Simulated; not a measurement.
Abridged output:

```
Relaxation: its limit of steps is 50 (relax.max_steps)
Pseudopotential: W, paw, valence charge 14
Pseudopotential: S, paw, valence charge 6
Crystal: 6 atoms, lattice volume = 110.353 Å³
Basis set: ecut = 420 eV, 2201 PW (Γ), exchange–correlation on 48×48×180 points (8 copies of the dense FFT grid, shifted against one another)
Bands: 32, of which v1, the nominal top of the filled ones, is band 26 counted from 1 (25 counted from 0)
Symmetry: 24 space group operations
k-points: 38 of 432
Functional: x = pbe(κ = 0.804, μ = 0.2195149727645171), c = pbe(β = 0.06672455060314922)
SCF iter   1: F=—  HF=-24385.157284 eV  |F-HF|=—  |Δ(HF+E_count)|=         —  Δρ=4.82e-3  dr2=9.85e-3  ethr=1.77e-3  ⟨swp⟩=6.1  Hψ=5527  notcnv=0
SCF iter   2: F=—  HF=-24385.163815 eV  |F-HF|=—  |Δ(HF+E_count)|=   6.53e-3  Δρ=2.67e-3  dr2=2.08e-3  ethr=1.89e-5  ⟨swp⟩=2.1  Hψ=1962  notcnv=0  defer=2
SCF 1 converged in 8 iterations: F = -24385.168502 eV  dr2 = 1.32e-10
relax step   1: F+E_penalty+E_count = -24385.16850172 eV  Δ(F+E_penalty+E_count) = +0.000e0 eV  max|allowed force component| = 8.623e-1 eV/Å  Δτ_max = 0.0000 Å  (8 SCF iters, accepted)
Crystal: 6 atoms, lattice volume = 110.353 Å³
SCF iter   1: F=—  HF=-24385.213981 eV  |F-HF|=—  |Δ(HF+E_count)|=         —  Δρ=6.46e-3  dr2=5.10e-2  ethr=9.05e-5  ⟨swp⟩=1.6  Hψ=4626  notcnv=0  defer=21
SCF iter   2: F=—  HF=-24385.204153 eV  |F-HF|=—  |Δ(HF+E_count)|=   9.83e-3  Δρ=3.08e-3  dr2=8.61e-3  ethr=9.05e-5  ⟨swp⟩=2.1  Hψ=1775  notcnv=0  defer=21
SCF 2 converged in 8 iterations: F = -24385.201506 eV  dr2 = 4.60e-10
relax step   2: F+E_penalty+E_count = -24385.20150552 eV  Δ(F+E_penalty+E_count) = -3.300e-2 eV  max|allowed force component| = 7.043e-1 eV/Å  Δτ_max = 0.0790 Å  (8 SCF iters, accepted)
Crystal: 6 atoms, lattice volume = 110.353 Å³
SCF iter   1: F=—  HF=-24385.250225 eV  |F-HF|=—  |Δ(HF+E_count)|=         —  Δρ=2.70e-3  dr2=8.80e-3  ethr=1.68e-4  ⟨swp⟩=3.8  Hψ=3206  notcnv=0  defer=21
SCF iter   2: F=—  HF=-24385.248550 eV  |F-HF|=—  |Δ(HF+E_count)|=   1.67e-3  Δρ=1.30e-3  dr2=1.57e-3  ethr=1.69e-5  ⟨swp⟩=1.6  Hψ=1650  notcnv=0  defer=19
SCF 3 converged in 8 iterations: F = -24385.248168 eV  dr2 = 9.86e-11
relax step   3: F+E_penalty+E_count = -24385.24816825 eV  Δ(F+E_penalty+E_count) = -4.666e-2 eV  max|allowed force component| = 1.909e-2 eV/Å  Δτ_max = 0.0327 Å  (8 SCF iters, accepted)
Crystal: 6 atoms, lattice volume = 110.353 Å³
[...]
Internal energy: -24385.248203 eV  (E = F + TS)
E sigma→0 (E₀):  -24385.248204 eV
Entropy (-TS):   -0.000002 eV (-0.000 meV/atom)
Fermi energy:    11.647872 eV
  E_disp       = -2.467275  (pairwise vdW)
--- Forces (eV/Å), atoms counted from 1 ---
  atom   1  W      0.00000000    -0.00000000     0.00000000
  atom   2  W     -0.00000000     0.00000000    -0.00000000
  atom   3  S      0.00000000    -0.00000000     0.00009565
  atom   4  S      0.00000000     0.00000000     0.00009565
  atom   5  S      0.00000000     0.00000000    -0.00009565
  atom   6  S      0.00000000    -0.00000000    -0.00009565
--- Stress (GPa, compression-positive) ---
       -5.152803       0.000000      -0.000000
        0.000000      -5.152803       0.000000
       -0.000000       0.000000      -1.180426
  P = ⅓ Tr σ = -3.8287 GPa (-38.287 kbar)
--- Relaxed structure (4 steps of the walk, 4 accepted, 0 SCFs on fresh bases) ---
  atoms:
    - { symbol: W, position: [0.6666666666666665, 0.3333333333333333, 0.75] }
    - { symbol: W, position: [0.3333333333333333, 0.6666666666666666, 0.25] }
    - { symbol: S, position: [0.6666666666666665, 0.3333333333333333, 0.376031607380944] }
    - { symbol: S, position: [0.3333333333333333, 0.6666666666666666, 0.876031607380944] }
    - { symbol: S, position: [0.3333333333333333, 0.6666666666666666, 0.6239683926190561] }
    - { symbol: S, position: [0.6666666666666665, 0.3333333333333333, 0.12396839261905608] }
```

### Question
What was computed, and what are the main results?

### Answer
WS2, 6 atoms in the cell, with PBE-D3(BJ), PAW, 420 eV (no SOC). The last SCF converged to F = -24385.248204 eV, or -4064.2080 eV per atom, at a pressure of -3.83 GPa. The total energy compares only with runs of the same code, potentials and settings.

Spin-orbit coupling, missing from the scalar runs, can matter with W. The cells carry an imposed strain or load. Whether these cells are dynamically stable was not tested. The cell was made from WS2 (space group P6_3/mmc, No. 194; layered, stacked along the Cartesian z axis) by this change: isotropic strain +1.80 %.

Keys are those of the program.
